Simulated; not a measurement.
A computed series for SrTiO3: response to strain

Start from SrTiO3 in the cubic perovskite structure (space group Pm-3m, No. 221; a = 3.936 Å). Axes: x, y, z lie along the cube axes.

Strains are applied to the cell and any free atomic positions relax; under biaxial strain the out-of-plane vector relaxes too; under stress the whole cell relaxes.

Levels (PAW, earlier PAW set): PBE (420 eV, no spin-orbit coupling); r2SCAN (500 eV, no SOC).

The base cell above is that of PBE; each level relaxes its own structures.

Notes on the quantities. energy relative to the base: free energy F.

| case | energy relative to the base, PBE | energy relative to the base, r2SCAN |
|---|---|---|
| biaxial strain +0.75 %, plane normal [001], relaxed out of plane | +1.5 meV/atom | +1.6 meV/atom |
| biaxial strain +2.56 %, plane normal [001], relaxed out of plane | +16 meV/atom | +18 meV/atom |
| isotropic strain −5.78 % | +0.239 eV/atom | +0.259 eV/atom |
| uniaxial strain ε_yy = +3.01 % | +9.7 meV/atom | +11 meV/atom |
| uniaxial strain ε_zz = +1.08 % | +1.3 meV/atom | +1.5 meV/atom |
| strain tensor (xx, yy, zz, yz, xz, xy) = (+1.34, −1.70, +0.83, +0.64, −0.08, −0.89) % | +6.5 meV/atom | +7.2 meV/atom |
| uniaxial stress, 8 GPa compression along x | +7.7 meV/atom | +6.8 meV/atom |
| strain tensor (xx, yy, zz, yz, xz, xy) = (+0.36, +0.71, +0.48, +0.11, −0.01, +1.24) % | +4.1 meV/atom | +4.4 meV/atom |

The two levels differ by at most about 20 meV/atom. They disagree on the order of uniaxial stress, 8 GPa compression along x and strain tensor (xx, yy, zz, yz, xz, xy) = (+1.34, −1.70, +0.83, +0.64, −0.08, −0.89) %.

Stability under load was not tested beyond the relaxation. All final runs are without spin polarisation. Many cubic perovskites are stable only at high temperature; tilts and polar distortions were not tested.
